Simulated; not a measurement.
Functionals compared on a O vacancy (surface) in a 3x3 cell of the 1x1 (100) surface of rock-salt MgO (cut with top plane Mg + O), in the program (plane waves, PAW). The structure was relaxed with PBE; the other rows are single points on it, each with its references at the same level. Cutoff 420 eV (500 eV for r2SCAN). The points keep PBE's geometry, so the relaxation of a polaron and the settling of charge on one site are left out. All three functionals used the mesh 2x2x1. Formation energies count the removed O atom as half an O2 molecule.

Set-up: 71 atoms, 6.4 Å thick at the start (thin: gaps and levels are the slab's own); mesh 2x2x1; 0.01 eV smearing; dipole correction on; 18 atoms held, the rest relaxed; held to the start's symmetry, so lower structures may exist; spin-polarised from one start with parallel moments (other orders not tried), no spin-orbit, no U. The starting moment vanished. These notes are the PBE run's. r2SCAN: The program's check for a lower electronic state was not made. HSE06: The program's check for a lower electronic state was not made.

```json
[
 {"functional": "PBE", "formation energy (eV)": "5.99", "gap of the slab on its k-mesh (eV)": "1.10", "highest filled level below the top vacuum level (eV)": "3.04", "magnetic moment of the cell (μB)": "0.00"},
 {"functional": "r2SCAN", "formation energy (eV)": "6.56", "gap of the slab on its k-mesh (eV)": "1.42", "highest filled level below the top vacuum level (eV)": "3.07", "magnetic moment of the cell (μB)": "0.00"},
 {"functional": "HSE06", "formation energy (eV)": "___", "gap of the slab on its k-mesh (eV)": "___", "highest filled level below the top vacuum level (eV)": "___", "magnetic moment of the cell (μB)": "0.00"}
]
```

Question: What belongs in the gaps?

Answer: 
- HSE06, formation energy (eV): 6.22
- HSE06, gap of the slab on its k-mesh (eV): 1.66
- HSE06, highest filled level below the top vacuum level (eV): 3.27

The program is an electronic-structure code.
